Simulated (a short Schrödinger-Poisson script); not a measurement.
From a short Schrödinger-Poisson script (our own, NumPy): 1D Poisson equation in equilibrium, electrons quantum, Hartree plus LDA exchange-correlation (BenDaniel-Duke, 40 states a valley, the channel's in-plane mass for all, wave functions free to enter the barrier), parabolic valleys, classical holes, full ionisation, no traps, pinning or gate leakage.

Stack: gated Al0.25Ga0.75N/GaN polarisation-induced gas, at 20 K.

From the gate side: 15 nm Al0.25Ga0.75N; 6000 nm GaN, acceptors 1e14 cm⁻³.

Constants are typed, rounded textbook-type inputs, not results; the design itself was drawn at random and stands for no fabricated device. Al0.25Ga0.75N: permittivity 9.35, conduction-band edge (eV) 0.336, gap (eV) 3.91, electron mass (mₑ) 0.23, Nv at 300 K (cm⁻³) 4.6e19. GaN: permittivity 9.5, conduction-band edge (eV) 0, gap (eV) 3.43, Nv at 300 K (cm⁻³) 4.6e19.

Channel valleys (confinement mass, in-plane density-of-states mass, number): Γ 0.2, 0.2, 1. At the gate the conduction-band edge of layer 1 lies 1.17 eV − eVg above the Fermi level of the channel; the field vanishes at the back. Sheet of polarisation charge: +1.2e13 e/cm² at 15 nm from the gate. The barrier under the gate holds no holes. Gaps are held at their typed values at every temperature. Mesh 0.08 nm at interfaces.

Give the capacitance at Vg = 0.5 V (μF/cm²); the lowest subband against the Fermi level at Vg = 0.5 V (meV); the sheet density of all electrons at Vg = -1.5 V (cm⁻²).

capacitance at Vg = 0.5 V (μF/cm²): 0.527; lowest subband against the Fermi level at Vg = 0.5 V (meV): -111; sheet density of all electrons at Vg = -1.5 V (cm⁻²): 3.40e12.
